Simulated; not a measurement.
Starting geometry of a relaxation of a model of amorphous Zr20O42Ti, as a machine-learned potential (CHGNet) left it. It is a model cell: composition and starting density were chosen by hand, and all elements were melted together.

```yaml
crystal:
  lattice:
    - [9.32345, 0.00000, 0.00000]
    - [0.00000, 9.32345, 0.00000]
    - [0.00000, 0.00000, 9.32345]
  atoms:
    - { symbol: Zr, position: [0.48119, 0.19212, 0.88732] }
    - { symbol: Zr, position: [0.91451, 0.76036, 0.90316] }
    - { symbol: Zr, position: [0.05069, 0.98634, 0.23130] }
    - { symbol: Zr, position: [0.13175, 0.32136, 0.04507] }
    - { symbol: Zr, position: [0.76017, 0.43002, 0.90320] }
    - { symbol: Zr, position: [0.56034, 0.91644, 0.64837] }
    - { symbol: Zr, position: [0.36602, 0.55661, 0.79114] }
    - { symbol: Zr, position: [0.12737, 0.82857, 0.55838] }
    - { symbol: Zr, position: [0.28671, 0.48403, 0.41845] }
    - { symbol: Zr, position: [0.89753, 0.40380, 0.28943] }
    - { symbol: Zr, position: [0.17374, 0.65773, 0.12441] }
    - { symbol: Zr, position: [0.21240, 0.95750, 0.89532] }
    - { symbol: Zr, position: [0.62263, 0.57839, 0.53549] }
    - { symbol: Zr, position: [0.39712, 0.83334, 0.32585] }
    - { symbol: Zr, position: [0.78325, 0.79613, 0.30260] }
    - { symbol: Zr, position: [0.56313, 0.78115, 0.97840] }
    - { symbol: Zr, position: [0.59796, 0.19323, 0.27862] }
    - { symbol: Zr, position: [0.81015, 0.10870, 0.01046] }
    - { symbol: Zr, position: [0.32396, 0.13850, 0.51430] }
    - { symbol: Zr, position: [0.05244, 0.43410, 0.67030] }
    - { symbol: O, position: [0.51045, 0.40773, 0.88747] }
    - { symbol: O, position: [0.01437, 0.00561, 0.99094] }
    - { symbol: O, position: [0.03697, 0.21489, 0.22162] }
    - { symbol: O, position: [0.47570, 0.13701, 0.67044] }
    - { symbol: O, position: [0.19807, 0.42624, 0.85096] }
    - { symbol: O, position: [0.95470, 0.24099, 0.64324] }
    - { symbol: O, position: [0.96209, 0.87160, 0.40851] }
    - { symbol: O, position: [0.44134, 0.47633, 0.59895] }
    - { symbol: O, position: [0.73483, 0.03586, 0.60861] }
    - { symbol: O, position: [0.74208, 0.32424, 0.12708] }
    - { symbol: O, position: [0.14189, 0.74617, 0.91759] }
    - { symbol: O, position: [0.76893, 0.57634, 0.34817] }
    - { symbol: O, position: [0.22243, 0.31633, 0.56624] }
    - { symbol: O, position: [0.70382, 0.20882, 0.83545] }
    - { symbol: O, position: [0.58224, 0.81878, 0.19272] }
    - { symbol: O, position: [0.66794, 0.79126, 0.49311] }
    - { symbol: O, position: [0.97419, 0.82581, 0.70758] }
    - { symbol: O, position: [0.74382, 0.91224, 0.91382] }
    - { symbol: O, position: [0.20287, 0.00094, 0.39325] }
    - { symbol: O, position: [0.37121, 0.85348, 0.54842] }
    - { symbol: O, position: [0.72742, 0.43270, 0.66921] }
    - { symbol: O, position: [0.92667, 0.55335, 0.81377] }
    - { symbol: O, position: [0.72715, 0.63369, 0.98526] }
    - { symbol: O, position: [0.50417, 0.02788, 0.39056] }
    - { symbol: O, position: [0.55608, 0.70149, 0.74029] }
    - { symbol: O, position: [0.03932, 0.46912, 0.44300] }
    - { symbol: O, position: [0.41974, 0.29112, 0.35961] }
    - { symbol: O, position: [0.96164, 0.77778, 0.14514] }
    - { symbol: O, position: [0.80777, 0.02136, 0.21919] }
    - { symbol: O, position: [0.27500, 0.16326, 0.97583] }
    - { symbol: O, position: [0.19411, 0.01171, 0.68661] }
    - { symbol: O, position: [0.20132, 0.61622, 0.62836] }
    - { symbol: O, position: [0.74968, 0.27460, 0.41763] }
    - { symbol: O, position: [0.94219, 0.28480, 0.93585] }
    - { symbol: O, position: [0.46388, 0.62002, 0.37166] }
    - { symbol: O, position: [0.25378, 0.45607, 0.18810] }
    - { symbol: O, position: [0.56989, 0.11623, 0.07232] }
    - { symbol: O, position: [0.20463, 0.70125, 0.34586] }
    - { symbol: O, position: [0.38465, 0.65529, 0.99833] }
    - { symbol: O, position: [0.25128, 0.88838, 0.14299] }
    - { symbol: O, position: [0.44337, 0.93928, 0.86353] }
    - { symbol: O, position: [0.00035, 0.50296, 0.11857] }
    - { symbol: Ti, position: [0.76824, 0.22316, 0.62259] }
```

All values below come from PBE, scalar-relativistic without spin-orbit coupling (plane waves to 420 eV, PAW). Sampling: the zone centre alone; Fermi-Dirac width 0.02 eV; no spin polarisation. The cell may change its volume and shape.

Cut-offs for bonds: Zr-Zr 3.41 Å, Zr-O 2.62 Å, Zr-Ti 3.27 Å, O-O 1.58 Å, O-Ti 2.49 Å, Ti-Ti 3.12 Å. Two cations that share two anions don't count as bonded, nor two that share one unless they lie closer than Zr-Zr 3.32 Å, Zr-Ti 3.18 Å, Ti-Ti 3.04 Å.

**Question.** What does the relaxation do?

**Answer.** The energy falls by 11 meV/atom in 12 steps, and the largest force component goes from 0.47 to 0.015 eV/Å. The calculation finished and met its thresholds. The volume changes by -1.2 %, to 800.6 Å³ (the energy change holds a step of up to some meV/atom where a fresh plane-wave basis is taken at the new cell). Stress components of up to 0.0 GPa stay. Mean coordination at one set of cut-offs (metal atoms count anions alone where O, N, F or Cl are present): Zr 6.45 to 6.45, O 3.19 to 3.19, Ti 5.00 to 5.00.

**Question.** How do the atoms move (Å, apart from the cell's own change and a common shift)?

**Answer.** 
| atom | dx | dy | dz |
|---|---|---|---|
| O53 | -0.18 | 0.14 | 0.01 |
| O26 | -0.02 | -0.07 | -0.18 |
| O37 | -0.13 | -0.09 | -0.08 |
| O41 | 0.14 | 0.06 | 0.00 |
| Zr12 | 0.10 | 0.00 | 0.09 |
| O54 | 0.06 | 0.04 | -0.10 |
| O51 | -0.04 | -0.10 | 0.06 |
| O22 | 0.06 | 0.07 | 0.05 |
| Zr20 | -0.04 | -0.09 | 0.00 |
| Zr1 | 0.02 | 0.08 | 0.03 |
| O28 | 0.06 | -0.05 | 0.04 |
| O30 | 0.05 | -0.07 | 0.00 |
| Zr6 | -0.05 | 0.03 | -0.06 |
| O40 | -0.03 | -0.07 | 0.03 |
| O38 | 0.06 | -0.01 | 0.05 |
| O24 | -0.07 | 0.02 | 0.02 |
| Zr18 | 0.06 | 0.01 | -0.03 |
| O31 | 0.02 | 0.03 | -0.07 |
| O29 | -0.04 | 0.01 | -0.05 |
| O42 | 0.06 | -0.01 | 0.04 |
| O47 | -0.05 | -0.03 | -0.04 |
| Zr5 | 0.05 | 0.01 | 0.05 |
| O52 | -0.02 | -0.05 | -0.03 |
| Zr15 | 0.01 | 0.04 | -0.05 |
| O44 | -0.02 | -0.03 | 0.05 |
| O21 | 0.00 | 0.03 | 0.05 |
| O61 | 0.06 | 0.01 | 0.01 |
| Zr10 | -0.02 | 0.01 | 0.06 |
| Zr19 | -0.05 | -0.02 | 0.03 |
| O59 | -0.01 | 0.06 | 0.01 |
| O46 | -0.05 | 0.00 | 0.03 |
| O56 | -0.04 | 0.01 | -0.04 |
| Zr7 | -0.04 | 0.04 | -0.01 |
| O32 | 0.02 | 0.04 | -0.02 |
| Zr9 | 0.04 | 0.02 | -0.01 |
| Zr8 | -0.04 | -0.02 | 0.01 |
| Zr3 | 0.00 | 0.02 | 0.04 |
| Zr16 | 0.02 | -0.03 | -0.02 |
| O34 | 0.03 | 0.03 | -0.01 |
| O36 | -0.03 | -0.01 | -0.03 |
| O25 | 0.03 | 0.03 | 0.02 |
| Zr14 | 0.02 | -0.03 | 0.02 |
| Zr11 | -0.04 | 0.01 | -0.01 |
| Zr17 | -0.03 | -0.02 | 0.00 |
| O58 | 0.02 | -0.02 | -0.02 |
| Zr13 | 0.03 | -0.02 | 0.02 |
| Ti63 | 0.00 | -0.01 | -0.03 |
| O23 | -0.03 | 0.00 | 0.01 |
| O43 | 0.01 | 0.00 | 0.03 |
| Zr2 | 0.01 | -0.03 | -0.02 |
| O33 | 0.01 | 0.02 | 0.03 |
| O62 | -0.02 | -0.02 | 0.01 |
| O57 | 0.00 | 0.03 | 0.01 |
| O48 | 0.03 | 0.00 | -0.01 |
| O35 | 0.01 | 0.03 | -0.01 |
| O50 | 0.02 | 0.02 | 0.00 |
| O39 | -0.01 | 0.00 | 0.02 |
| O27 | -0.01 | -0.02 | -0.01 |
| O60 | -0.01 | -0.01 | -0.01 |
| O55 | 0.01 | -0.01 | 0.01 |
| Zr4 | 0.00 | 0.01 | 0.00 |
| O45 | 0.00 | -0.01 | -0.01 |
| O49 | 0.01 | 0.01 | 0.01 |
